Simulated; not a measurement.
The parent structure is AlAs in the zinc blende structure (space group F-43m, No. 216; a = 5.6765 Å).

Method: r2SCAN, no spin-orbit coupling, earlier PAW set.

Base values:

Width of the top valence band: 2.85 eV
Electron mass: 0.82 mₑ along k, 0.24 mₑ across (at X)
Pressure: 0.00 GPa
Band gap: 1.81 eV

The change: an isotropic linear strain of +1.63 %, atoms relaxed at fixed cell.

Task: Estimate the effect on the width of the top valence band, electron mass, pressure, energy relative to the base and band gap.

Result: The width of the top valence band shrinks by 0.16 eV to 2.69 eV; the electron mass goes from 0.82 mₑ along k, 0.24 mₑ across (at X) to 0.88 mₑ along k, 0.24 mₑ across (at X); the pressure goes from zero to -3.33 GPa; the energy rises by 12 meV/atom; the band gap rises by 0.07 eV (1.81 eV → 1.88 eV).

Effective masses come from finite differences of ±0.01 Å⁻¹. Along k means along the line from Γ to the band edge. Whether these cells are dynamically stable was not tested.
